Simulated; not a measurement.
Defect migration in KF (Fm-3m): F vacancy, charge state +1. The step: one F atom jumps into the vacancy from a nearby F site; the atom moves 3.66 Å along (0.00, 0.48, 0.48) of the unit cell; the moving atom starts with neighbours 2 K at 2.66, 2 K at 2.72, 2 K at 2.77 Å and ends with 2 K at 2.66, 2 K at 2.72, 2 K at 2.77 Å. A PBE band (plane-wave PAW, the Γ point alone, 64 host sites, 73 SCF runs with any check of the saddle's order, static, no finite-size correction) gives a forward barrier of 0.62 eV. The program found a first-order saddle point. The charge state is imposed; whether it is stable for some Fermi level was not computed. Forms of the defect that were not tried may lie lower.

Single points at the band's start and saddle point can refine it. Rough cost of one point, in units of the band's mean SCF on the same machine:

| Level | Cost of one point |
|---|---|
| PBE, a 2×2×2 k-point mesh shifted by half a step | about 10 |
| r2SCAN at 500 eV, the Γ point alone | about 3 |

**Question.** Which of these move the barrier by more than 0.1 eV, and how far does each move it?

**Answer.** Not one does. PBE, a 2×2×2 k-point mesh shifted by half a step: +0.02 eV; r2SCAN at 500 eV, the Γ point alone: -0.01 eV. Each functional is compared with PBE at the same k-points.

The program is a first-principles code.
